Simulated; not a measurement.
Start of a relaxation of a one-dimensional Mo body, 21 atoms a period:

```yaml
crystal:
  lattice:
    - [20.50000, 0.00000, 0.00000]
    - [0.00000, 20.50000, 0.00000]
    - [0.00000, 0.00000, 3.14700]
  atoms:
    - { symbol: Mo, position: [0.34649, 0.34649, 0.50000] }
    - { symbol: Mo, position: [0.26973, 0.42324, 0.00000] }
    - { symbol: Mo, position: [0.34649, 0.50000, 0.50000] }
    - { symbol: Mo, position: [0.26973, 0.57676, 0.00000] }
    - { symbol: Mo, position: [0.34649, 0.65351, 0.50000] }
    - { symbol: Mo, position: [0.42324, 0.26973, 0.00000] }
    - { symbol: Mo, position: [0.50000, 0.34649, 0.50000] }
    - { symbol: Mo, position: [0.42324, 0.42324, 0.00000] }
    - { symbol: Mo, position: [0.50000, 0.50000, 0.50000] }
    - { symbol: Mo, position: [0.42324, 0.57676, 0.00000] }
    - { symbol: Mo, position: [0.50000, 0.65351, 0.50000] }
    - { symbol: Mo, position: [0.42324, 0.73027, 0.00000] }
    - { symbol: Mo, position: [0.57676, 0.26973, 0.00000] }
    - { symbol: Mo, position: [0.65351, 0.34649, 0.50000] }
    - { symbol: Mo, position: [0.57676, 0.42324, 0.00000] }
    - { symbol: Mo, position: [0.65351, 0.50000, 0.50000] }
    - { symbol: Mo, position: [0.57676, 0.57676, 0.00000] }
    - { symbol: Mo, position: [0.65351, 0.65351, 0.50000] }
    - { symbol: Mo, position: [0.57676, 0.73027, 0.00000] }
    - { symbol: Mo, position: [0.73027, 0.42324, 0.00000] }
    - { symbol: Mo, position: [0.73027, 0.57676, 0.00000] }
```

Level of theory: PBE (plane waves to 420 eV, PAW). Mesh 1×1×20. No spin polarisation, so a magnetic state wasn't tested. It repeats along c; a and b span vacuum. A hypothetical model. Values not marked SOC lack spin–orbit coupling. Fermi–Dirac width 0.05 eV. Atoms and the period are free within the start's symmetry (P4/mmm), so less symmetric forms, which may lie lower, weren't tested.

Question: What does it relax into, and how much energy is released?

Answer: The free energy falls by 1.887 eV a period.

```yaml
crystal:
  lattice:
    - [20.50000, 0.00000, 0.00000]
    - [0.00000, 20.50000, 0.00000]
    - [0.00000, 0.00000, 3.12069]
  atoms:
    - { symbol: Mo, position: [0.34748, 0.34748, 0.50000] }
    - { symbol: Mo, position: [0.27959, 0.42314, 0.00000] }
    - { symbol: Mo, position: [0.34500, 0.50000, 0.50000] }
    - { symbol: Mo, position: [0.27959, 0.57686, 0.00000] }
    - { symbol: Mo, position: [0.34748, 0.65252, 0.50000] }
    - { symbol: Mo, position: [0.42314, 0.27959, 0.00000] }
    - { symbol: Mo, position: [0.50000, 0.34500, 0.50000] }
    - { symbol: Mo, position: [0.42340, 0.42340, 0.00000] }
    - { symbol: Mo, position: [0.50000, 0.50000, 0.50000] }
    - { symbol: Mo, position: [0.42340, 0.57660, 0.00000] }
    - { symbol: Mo, position: [0.50000, 0.65500, 0.50000] }
    - { symbol: Mo, position: [0.42314, 0.72041, 0.00000] }
    - { symbol: Mo, position: [0.57686, 0.27959, 0.00000] }
    - { symbol: Mo, position: [0.65252, 0.34748, 0.50000] }
    - { symbol: Mo, position: [0.57660, 0.42340, 0.00000] }
    - { symbol: Mo, position: [0.65500, 0.50000, 0.50000] }
    - { symbol: Mo, position: [0.57660, 0.57660, 0.00000] }
    - { symbol: Mo, position: [0.65252, 0.65252, 0.50000] }
    - { symbol: Mo, position: [0.57686, 0.72041, 0.00000] }
    - { symbol: Mo, position: [0.72041, 0.42314, 0.00000] }
    - { symbol: Mo, position: [0.72041, 0.57686, 0.00000] }
```
